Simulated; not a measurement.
Take InP in the zinc blende structure (space group F-43m, No. 216) as the base.

```yaml
crystal:
  lattice:
    - [0.00000, 2.97977, 2.97977]
    - [2.97977, 0.00000, 2.97977]
    - [2.97977, 2.97977, 0.00000]
  atoms:
    - { symbol: P, position: [0.75000, 0.75000, 0.75000] }
    - { symbol: In, position: [0.00000, 0.00000, 0.00000] }
```

The other end (x = 1) is GaP in the zinc blende structure (space group F-43m, No. 216): 20.86 Å³/atom, gap 1.58 eV.

Computed with PBE, without spin-orbit coupling.

For the base:

The volume per atom comes out as 26.46 Å³ and the electron mass comes out as 0.037 mₑ (at Γ).

Modification: a fraction x = 0.5 of the In sites is given to Ga, ordered in a cell of 4 atoms (starting symmetry R3m) and fully relaxed.

Starting cell:

```
InGaP2
1.0
   -2.87085     2.87085     0.00000
   -2.87085     0.00000    -2.87085
   -5.74171    -2.87085     2.87085
P Ga In
2 1 1
Direct
  0.12500   0.12500   0.62500
  0.62500   0.62500   0.12500
  0.00000   0.00000   0.00000
  0.50000   0.50000   0.50000
```

Question: What happens to the volume per atom, electron mass and mean first-shell distances?

Answer: The volume per atom shrinks by 2.82 Å³ (26.46 Å³ → 23.64 Å³); the electron mass changes from 0.037 mₑ (at Γ) to 0.083 mₑ along c, 0.057 mₑ across (at Γ); the mean first-shell distances comes out as In–P 2.539 Å (end compound 2.581 Å), Ga–P 2.435 Å (end compound 2.384 Å).

Each cell is one ordered arrangement of few atoms, which overstates ordering effects compared with a random alloy. Effective masses come from finite differences of ±0.01 Å⁻¹. No phonon test of stability was made. The real GaP has an indirect gap at ambient pressure; PBE orders its close-lying valleys differently.
